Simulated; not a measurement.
H on the 1x1 (111) surface of fcc Ag, one in a 3x3 cell, energies for each (67.1 Å²). Energies are against ½ H2(g), without zero-point or thermal terms; each row is named by its start.

Calculation: PBE (plane waves to 420 eV, PAW).

Set-up: 37 atoms, 7.1 Å thick at the start under the adsorbate (thin: gaps and levels are the slab's own); mesh 4x4x1; 0.1 eV smearing; dipole correction on; 18 atoms held, the rest relaxed; each run with such symmetry as its start has; no spin, no spin-orbit, no U, no dispersion correction.

A negative adsorption energy means that the adsorbate is more stable on the surface than in its reference. Heights count from the host atoms within 0.3 Å of the top one.

```tsv
starting site	E_ads (eV)	height (Å)	nearest host atom (Å)	bonded to	Δ work function (eV)	lateral drift (Å)
top Ag	0.75	1.69	Ag 1.66	Ag	0.21	0.0
hollow Ag-Ag-Ag over Ag at depth 2.4 Å	0.25	0.94	Ag 1.92	3 Ag	0.01	0.0
hollow Ag-Ag-Ag over Ag at depth 4.7 Å	0.25	0.91	Ag 1.92	3 Ag	0.01	0.0
bridge Ag-Ag (span 2.9 Å)	0.37	1.12	Ag 1.83	2 Ag	0.05	0.0
```
